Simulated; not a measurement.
Given:

```
AlN
1.0
   -0.08585     2.19801     2.19801
    2.19801    -0.08585     2.19801
    2.19801     2.19801    -0.08585
Al N
1 1
Cartesian
 -0.01037  -0.01037  -0.01037
  1.08792   1.08792   1.08792
```

Level of theory: r2SCAN with spin-orbit coupling, rigid bands (plane waves, PAW). Condition of this run: biaxial stress in (111) of -18 GPa (compression positive) (the target of the relaxation). Cell: zincblende AlN (metastable; the stable phase is wurtzite), cell and atoms relaxed with PBEsol, then loaded as said.

Problem. What conductivity effective mass do dilute electrons have at 300 K, with σ averaged over directions?

Solution. 0.39 mₑ.

Problem. Predict the hole conductivity mass (n e² τ/σ) at 300 K, with σ averaged over directions. Is it isotropic?

Solution. 0.93 mₑ. It is far from isotropic: under this load holes are much lighter along [111] than in the (111) plane.

Problem. And the band gap?

Solution. 3.55 eV at this level; semilocal functionals usually fall short of the measured gap.

Rigid bands, one relaxation time for all states, no polarons. Geometry: cell and atoms relaxed with PBEsol.
